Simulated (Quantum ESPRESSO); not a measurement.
Quantum ESPRESSO is run on a (001) slab of NiO (cut from a parent of space group no. 225; 12 atoms in the cell), and the run fails. The aim is a self-consistent single point with DFT, PBEsol, plane waves, PSlibrary PAW (PBE) pseudopotentials.

This input was run:

```fortran
&CONTROL
  calculation = 'scf',
  prefix = 'nio',
  outdir = './out',
  pseudo_dir = './',
  tprnfor = .true.,
  tstress = .true.,
/
&SYSTEM
  ibrav = 0,
  nat = 12,
  ntyp = 2,
  ecutwfc = 55,
  ecutrho = 330,
  occupations = 'smearing',
  smearing = 'cold',
  degauss = 0.019992,
  nspin = 2,
  starting_magnetization(1) = 0.200,
  input_dft = 'pbesol',
/
&ELECTRONS
  conv_thr = 1.0d-10,
  mixing_beta = 0.4,
/
ATOMIC_SPECIES
Ni    58.6934  Ni.pbe-n-kjpaw_psl.1.0.0.UPF
O     15.9990  O.pbe-n-kjpaw_psl.0.1.UPF
ATOMIC_POSITIONS {angstrom}
Ni    0.0000000000    0.0000000000    0.3603449500
Ni    1.0000004145    0.4999987146    0.2672672500
Ni    0.0000000000    0.0000000000    0.5465452500
Ni    1.0000004145    0.4999987146    0.4534451000
Ni    0.0000000000    0.0000000000    0.7327455500
Ni    1.0000004145    0.4999987146    0.6396454000
O     1.0000004145    0.4999987146    0.3603449500
O     0.0000000000    0.0000000000    0.2672672500
O     1.0000004145    0.4999987146    0.5465452500
O     0.0000000000    0.0000000000    0.4534451000
O     1.0000004145    0.4999987146    0.7327455500
O     0.0000000000    0.0000000000    0.6396454000
K_POINTS {automatic}
7 7 1  0 0 0
CELL_PARAMETERS {angstrom}
   2.9852630000     0.0000000000     0.0000000000
  -2.9852630000     2.9852630000     0.0000000000
   0.0000000000     0.0000000000    22.4500000000
```

Log, with long lists cut:

```
     Self-consistent Calculation

     iteration #  1     ecut=    55.00 Ry     beta= 0.40

 %%%%%%%%%%%%%%%%%%%%%%%%%%%%%%%%%%%%%%%%%%%%%%%%%%%%%%%%%%%%%%%%%%%%%%%%%%%%%%
     Error in routine cdiaghg (219):
     S matrix not positive definite
 %%%%%%%%%%%%%%%%%%%%%%%%%%%%%%%%%%%%%%%%%%%%%%%%%%%%%%%%%%%%%%%%%%%%%%%%%%%%%%

     stopping ...
```

Problem. Read the log: what does the program object to, and what is the fix?

Solution. The fault is this: crystal numbers under an angstrom card; here the program stops on it instead of giving results. To fix it, make label and numbers agree, by changing either. The program stopped with an error at about iteration 1.

An input that runs soundly differs in these lines (not the only fix; some lines may just follow from the change or write a value another way):
```diff
-ATOMIC_POSITIONS {angstrom}
-Ni    0.0000000000    0.0000000000    0.3603449500
-Ni    1.0000004145    0.4999987146    0.2672672500
-Ni    0.0000000000    0.0000000000    0.5465452500
-Ni    1.0000004145    0.4999987146    0.4534451000
-Ni    0.0000000000    0.0000000000    0.7327455500
-Ni    1.0000004145    0.4999987146    0.6396454000
-O     1.0000004145    0.4999987146    0.3603449500
-O     0.0000000000    0.0000000000    0.2672672500
-O     1.0000004145    0.4999987146    0.5465452500
-O     0.0000000000    0.0000000000    0.4534451000
-O     1.0000004145    0.4999987146    0.7327455500
-O     0.0000000000    0.0000000000    0.6396454000
+ATOMIC_POSITIONS {crystal}
+Ni    0.0000000000    0.0000000000    0.3603560000
+Ni    1.0000000000    0.5000000000    0.2672610000
+Ni    0.0000000000    0.0000000000    0.5465480000
+Ni    1.0000000000    0.5000000000    0.4534520000
+Ni    0.0000000000    0.0000000000    0.7327390000
+Ni    1.0000000000    0.5000000000    0.6396440000
+O     1.0000000000    0.5000000000    0.3603560000
+O     0.0000000000    0.0000000000    0.2672610000
+O     1.0000000000    0.5000000000    0.5465480000
+O     0.0000000000    0.0000000000    0.4534520000
+O     1.0000000000    0.5000000000    0.7327390000
+O     0.0000000000    0.0000000000    0.6396440000
```

With that input, the run converged in 32 iterations: free energy E − TS -18305.7885 eV; Fermi level (on the code's own zero) 4.20 eV; pressure averaged over the cell with its vacuum -8.58 GPa; largest force (vector length) 0.622 eV/Å; size of the cell's spin moment 9.14 μB (DFT, PBEsol, plane waves, PSlibrary PAW (PBE) pseudopotentials).

On the sound input: the starting cell has typed, rounded lattice constants, without a prior relaxation at this level. The slab is cut from that crystal, and its faces are unrelaxed. Its lattice was rescaled in the plane by a random factor within 2.5 % of one. The magnetic order is the ferromagnetic one reached from the typed start, whereas bulk NiO is antiferromagnetic; other orders were not searched systematically.
